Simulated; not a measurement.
Time series of an NVE run of NaCl (rock salt), cell Na32Cl32, started from the crystal [in the run: it stayed crystalline; density 1.75 g/cm³, volume +23 % from the start crystal's]. These are PBE (plane waves, PAW) values and carry that method's errors. Free energies are counted from the first row's. On the run's last frame a denser k-mesh moved the forces by 0.001 eV/Å rms, the static pressure by -0.01 GPa and the free energy by -1 meV/atom, which is about how far such values are converged with the k-mesh alone.

```json
[
 {"t (fs)": "0.0", "F − F0 (eV)": "0.000", "E_kin (eV)": "8.755", "P (GPa)": "0.01", "gap at the supercell's Γ (eV)": "3.70"},
 {"t (fs)": "42.0", "F − F0 (eV)": "0.864", "E_kin (eV)": "7.894", "P (GPa)": "0.15", "gap at the supercell's Γ (eV)": "3.39"},
 {"t (fs)": "84.0", "F − F0 (eV)": "0.503", "E_kin (eV)": "8.254", "P (GPa)": "0.08", "gap at the supercell's Γ (eV)": "3.64"},
 {"t (fs)": "126.0", "F − F0 (eV)": "0.044", "E_kin (eV)": "8.712", "P (GPa)": "-0.21", "gap at the supercell's Γ (eV)": "3.51"},
 {"t (fs)": "168.0", "F − F0 (eV)": "0.523", "E_kin (eV)": "8.232", "P (GPa)": "-0.08", "gap at the supercell's Γ (eV)": "3.11"},
 {"t (fs)": "210.0", "F − F0 (eV)": "0.321", "E_kin (eV)": "8.435", "P (GPa)": "0.14", "gap at the supercell's Γ (eV)": "3.50"},
 {"t (fs)": "252.0", "F − F0 (eV)": "0.524", "E_kin (eV)": "8.233", "P (GPa)": "0.07", "gap at the supercell's Γ (eV)": "3.36"},
 {"t (fs)": "294.0", "F − F0 (eV)": "0.640", "E_kin (eV)": "8.115", "P (GPa)": "-0.02", "gap at the supercell's Γ (eV)": "3.37"},
 {"t (fs)": "336.0", "F − F0 (eV)": "0.169", "E_kin (eV)": "8.586", "P (GPa)": "-0.24", "gap at the supercell's Γ (eV)": "3.51"},
 {"t (fs)": "378.0", "F − F0 (eV)": "-0.110", "E_kin (eV)": "8.866", "P (GPa)": "-0.13", "gap at the supercell's Γ (eV)": "3.51"},
 {"t (fs)": "420.0", "F − F0 (eV)": "1.624", "E_kin (eV)": "7.133", "P (GPa)": "0.46", "gap at the supercell's Γ (eV)": "3.58"},
 {"t (fs)": "462.0", "F − F0 (eV)": "1.738", "E_kin (eV)": "7.018", "P (GPa)": "0.45", "gap at the supercell's Γ (eV)": "3.15"},
 {"t (fs)": "504.0", "F − F0 (eV)": "0.464", "E_kin (eV)": "8.292", "P (GPa)": "0.13", "gap at the supercell's Γ (eV)": "3.25"},
 {"t (fs)": "546.0", "F − F0 (eV)": "-0.126", "E_kin (eV)": "8.882", "P (GPa)": "-0.36", "gap at the supercell's Γ (eV)": "3.16"},
 {"t (fs)": "588.0", "F − F0 (eV)": "-0.406", "E_kin (eV)": "9.162", "P (GPa)": "-0.29", "gap at the supercell's Γ (eV)": "3.33"},
 {"t (fs)": "630.0", "F − F0 (eV)": "0.598", "E_kin (eV)": "8.157", "P (GPa)": "0.13", "gap at the supercell's Γ (eV)": "3.64"},
 {"t (fs)": "672.0", "F − F0 (eV)": "0.420", "E_kin (eV)": "8.335", "P (GPa)": "0.01", "gap at the supercell's Γ (eV)": "3.68"},
 {"t (fs)": "714.0", "F − F0 (eV)": "1.040", "E_kin (eV)": "7.715", "P (GPa)": "-0.10", "gap at the supercell's Γ (eV)": "3.36"},
 {"t (fs)": "756.0", "F − F0 (eV)": "0.599", "E_kin (eV)": "8.157", "P (GPa)": "0.30", "gap at the supercell's Γ (eV)": "3.52"},
 {"t (fs)": "798.0", "F − F0 (eV)": "1.290", "E_kin (eV)": "7.466", "P (GPa)": "0.55", "gap at the supercell's Γ (eV)": "2.95"},
 {"t (fs)": "840.0", "F − F0 (eV)": "1.481", "E_kin (eV)": "7.275", "P (GPa)": "0.48", "gap at the supercell's Γ (eV)": "3.62"},
 {"t (fs)": "882.0", "F − F0 (eV)": "0.555", "E_kin (eV)": "8.202", "P (GPa)": "-0.02", "gap at the supercell's Γ (eV)": "3.52"},
 {"t (fs)": "924.0", "F − F0 (eV)": "-0.130", "E_kin (eV)": "8.885", "P (GPa)": "-0.52", "gap at the supercell's Γ (eV)": "3.60"},
 {"t (fs)": "966.0", "F − F0 (eV)": "0.738", "E_kin (eV)": "8.019", "P (GPa)": "0.00", "gap at the supercell's Γ (eV)": "3.44"},
 {"t (fs)": "1008.0", "F − F0 (eV)": "-0.166", "E_kin (eV)": "8.921", "P (GPa)": "0.17", "gap at the supercell's Γ (eV)": "3.71"},
 {"t (fs)": "1050.0", "F − F0 (eV)": "0.257", "E_kin (eV)": "8.499", "P (GPa)": "0.00", "gap at the supercell's Γ (eV)": "3.36"},
 {"t (fs)": "1092.0", "F − F0 (eV)": "0.648", "E_kin (eV)": "8.108", "P (GPa)": "-0.01", "gap at the supercell's Γ (eV)": "3.42"},
 {"t (fs)": "1134.0", "F − F0 (eV)": "1.559", "E_kin (eV)": "7.197", "P (GPa)": "0.37", "gap at the supercell's Γ (eV)": "2.83"},
 {"t (fs)": "1176.0", "F − F0 (eV)": "0.510", "E_kin (eV)": "8.247", "P (GPa)": "0.19", "gap at the supercell's Γ (eV)": "3.51"},
 {"t (fs)": "1218.0", "F − F0 (eV)": "0.127", "E_kin (eV)": "8.629", "P (GPa)": "0.14", "gap at the supercell's Γ (eV)": "3.39"},
 {"t (fs)": "1260.0", "F − F0 (eV)": "0.934", "E_kin (eV)": "7.822", "P (GPa)": "0.25", "gap at the supercell's Γ (eV)": "3.31"},
 {"t (fs)": "1302.0", "F − F0 (eV)": "1.385", "E_kin (eV)": "7.372", "P (GPa)": "-0.11", "gap at the supercell's Γ (eV)": "2.92"},
 {"t (fs)": "1344.0", "F − F0 (eV)": "0.819", "E_kin (eV)": "7.936", "P (GPa)": "-0.06", "gap at the supercell's Γ (eV)": "3.34"},
 {"t (fs)": "1386.0", "F − F0 (eV)": "-0.666", "E_kin (eV)": "9.421", "P (GPa)": "-0.30", "gap at the supercell's Γ (eV)": "3.73"},
 {"t (fs)": "1428.0", "F − F0 (eV)": "0.000", "E_kin (eV)": "8.756", "P (GPa)": "-0.01", "gap at the supercell's Γ (eV)": "3.44"},
 {"t (fs)": "1470.0", "F − F0 (eV)": "-0.064", "E_kin (eV)": "8.818", "P (GPa)": "-0.23", "gap at the supercell's Γ (eV)": "3.27"},
 {"t (fs)": "1512.0", "F − F0 (eV)": "0.847", "E_kin (eV)": "7.908", "P (GPa)": "-0.12", "gap at the supercell's Γ (eV)": "3.41"},
 {"t (fs)": "1554.0", "F − F0 (eV)": "1.239", "E_kin (eV)": "7.517", "P (GPa)": "-0.01", "gap at the supercell's Γ (eV)": "3.61"},
 {"t (fs)": "1596.0", "F − F0 (eV)": "0.453", "E_kin (eV)": "8.303", "P (GPa)": "-0.12", "gap at the supercell's Γ (eV)": "2.96"},
 {"t (fs)": "1638.0", "F − F0 (eV)": "0.626", "E_kin (eV)": "8.130", "P (GPa)": "0.22", "gap at the supercell's Γ (eV)": "3.41"},
 {"t (fs)": "1680.0", "F − F0 (eV)": "0.600", "E_kin (eV)": "8.156", "P (GPa)": "0.13", "gap at the supercell's Γ (eV)": "3.75"},
 {"t (fs)": "1722.0", "F − F0 (eV)": "0.492", "E_kin (eV)": "8.264", "P (GPa)": "-0.16", "gap at the supercell's Γ (eV)": "3.43"},
 {"t (fs)": "1764.0", "F − F0 (eV)": "-0.637", "E_kin (eV)": "9.392", "P (GPa)": "-0.13", "gap at the supercell's Γ (eV)": "3.63"},
 {"t (fs)": "1806.0", "F − F0 (eV)": "0.439", "E_kin (eV)": "8.317", "P (GPa)": "0.27", "gap at the supercell's Γ (eV)": "3.78"},
 {"t (fs)": "1848.0", "F − F0 (eV)": "0.542", "E_kin (eV)": "8.214", "P (GPa)": "0.09", "gap at the supercell's Γ (eV)": "3.71"},
 {"t (fs)": "1890.0", "F − F0 (eV)": "2.118", "E_kin (eV)": "6.638", "P (GPa)": "0.28", "gap at the supercell's Γ (eV)": "3.02"},
 {"t (fs)": "1932.0", "F − F0 (eV)": "0.421", "E_kin (eV)": "8.335", "P (GPa)": "0.28", "gap at the supercell's Γ (eV)": "3.42"},
 {"t (fs)": "1974.0", "F − F0 (eV)": "1.141", "E_kin (eV)": "7.614", "P (GPa)": "0.36", "gap at the supercell's Γ (eV)": "3.43"},
 {"t (fs)": "2016.0", "F − F0 (eV)": "-0.374", "E_kin (eV)": "9.129", "P (GPa)": "0.10", "gap at the supercell's Γ (eV)": "3.69"},
 {"t (fs)": "2058.0", "F − F0 (eV)": "0.261", "E_kin (eV)": "8.495", "P (GPa)": "0.11", "gap at the supercell's Γ (eV)": "3.41"},
 {"t (fs)": "2100.0", "F − F0 (eV)": "0.917", "E_kin (eV)": "7.840", "P (GPa)": "-0.05", "gap at the supercell's Γ (eV)": "3.54"},
 {"t (fs)": "2142.0", "F − F0 (eV)": "-0.502", "E_kin (eV)": "9.259", "P (GPa)": "-0.23", "gap at the supercell's Γ (eV)": "3.75"},
 {"t (fs)": "2184.0", "F − F0 (eV)": "0.160", "E_kin (eV)": "8.596", "P (GPa)": "0.05", "gap at the supercell's Γ (eV)": "3.65"},
 {"t (fs)": "2226.0", "F − F0 (eV)": "0.264", "E_kin (eV)": "8.493", "P (GPa)": "-0.01", "gap at the supercell's Γ (eV)": "3.54"},
 {"t (fs)": "2268.0", "F − F0 (eV)": "2.053", "E_kin (eV)": "6.704", "P (GPa)": "0.13", "gap at the supercell's Γ (eV)": "3.15"},
 {"t (fs)": "2310.0", "F − F0 (eV)": "0.363", "E_kin (eV)": "8.392", "P (GPa)": "-0.02", "gap at the supercell's Γ (eV)": "3.73"},
 {"t (fs)": "2352.0", "F − F0 (eV)": "0.202", "E_kin (eV)": "8.553", "P (GPa)": "-0.05", "gap at the supercell's Γ (eV)": "3.26"},
 {"t (fs)": "2394.0", "F − F0 (eV)": "-0.208", "E_kin (eV)": "8.963", "P (GPa)": "-0.01", "gap at the supercell's Γ (eV)": "3.55"},
 {"t (fs)": "2436.0", "F − F0 (eV)": "1.256", "E_kin (eV)": "7.501", "P (GPa)": "0.42", "gap at the supercell's Γ (eV)": "3.52"},
 {"t (fs)": "2478.0", "F − F0 (eV)": "-0.780", "E_kin (eV)": "9.535", "P (GPa)": "-0.36", "gap at the supercell's Γ (eV)": "3.63"},
 {"t (fs)": "2520.0", "F − F0 (eV)": "0.563", "E_kin (eV)": "8.194", "P (GPa)": "0.07", "gap at the supercell's Γ (eV)": "3.17"},
 {"t (fs)": "2562.0", "F − F0 (eV)": "0.295", "E_kin (eV)": "8.461", "P (GPa)": "0.07", "gap at the supercell's Γ (eV)": "3.10"},
 {"t (fs)": "2604.0", "F − F0 (eV)": "0.134", "E_kin (eV)": "8.621", "P (GPa)": "-0.03", "gap at the supercell's Γ (eV)": "3.51"},
 {"t (fs)": "2646.0", "F − F0 (eV)": "1.171", "E_kin (eV)": "7.584", "P (GPa)": "0.19", "gap at the supercell's Γ (eV)": "3.01"},
 {"t (fs)": "2688.0", "F − F0 (eV)": "0.126", "E_kin (eV)": "8.627", "P (GPa)": "0.27", "gap at the supercell's Γ (eV)": "3.69"},
 {"t (fs)": "2730.0", "F − F0 (eV)": "0.566", "E_kin (eV)": "8.191", "P (GPa)": "0.09", "gap at the supercell's Γ (eV)": "3.32"},
 {"t (fs)": "2772.0", "F − F0 (eV)": "0.523", "E_kin (eV)": "8.233", "P (GPa)": "0.56", "gap at the supercell's Γ (eV)": "3.72"},
 {"t (fs)": "2814.0", "F − F0 (eV)": "-0.230", "E_kin (eV)": "8.985", "P (GPa)": "0.38", "gap at the supercell's Γ (eV)": "3.52"},
 {"t (fs)": "2856.0", "F − F0 (eV)": "-0.042", "E_kin (eV)": "8.797", "P (GPa)": "-0.07", "gap at the supercell's Γ (eV)": "3.39"},
 {"t (fs)": "2898.0", "F − F0 (eV)": "0.436", "E_kin (eV)": "8.320", "P (GPa)": "0.03", "gap at the supercell's Γ (eV)": "3.47"},
 {"t (fs)": "2940.0", "F − F0 (eV)": "0.541", "E_kin (eV)": "8.214", "P (GPa)": "0.17", "gap at the supercell's Γ (eV)": "3.45"},
 {"t (fs)": "2982.0", "F − F0 (eV)": "1.091", "E_kin (eV)": "7.665", "P (GPa)": "0.15", "gap at the supercell's Γ (eV)": "3.27"},
 {"t (fs)": "3024.0", "F − F0 (eV)": "-0.297", "E_kin (eV)": "9.051", "P (GPa)": "-0.12", "gap at the supercell's Γ (eV)": "3.48"},
 {"t (fs)": "3066.0", "F − F0 (eV)": "-0.126", "E_kin (eV)": "8.882", "P (GPa)": "-0.13", "gap at the supercell's Γ (eV)": "3.05"}
]
```

### Question
Estimate the mean temperature and pressure of the run and judge its energy conservation.

### Answer
With 3N − 3 = 189 degrees of freedom, T = 2⟨E_kin⟩/((3N − 3)k_B) = 1015 ± 6 K over all steps; mean pressure 0.06 ± 0.03 GPa; F + E_kin drifts by 0.00 meV/atom per ps, negligible against the kinetic energy. The gap at the supercell's Γ point averages 3.43 eV.
